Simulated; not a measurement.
The reference is Ba in the bcc (W type) structure (space group Im-3m, No. 229; a = 5.024 Å; relaxed with 0.1 eV smearing). Axes: x, y, z lie along the cube axes.

Level of theory: PBE (PAW; 420 eV plane waves; without spin-orbit coupling).

One thing is altered: tensor shear ε_xy = +1.71 % (engineering shear γ = 0.0342); the atoms relax in the strained cell.

### Question
Predict the stress tensor and what it implies for the stiffness.

### Answer
Stress of the strained cell less that of the base (GPa, compression positive):
```
    0.0    -0.3     0.0
   -0.3     0.0     0.0
    0.0     0.0     0.0
```

Then −Δσ/γ with γ = 2ε = 0.0342 gives secant stiffness values (nonlinear terms included at this strain): C66 ≈ 10 GPa.

Whether these cells are dynamically stable was not tested.
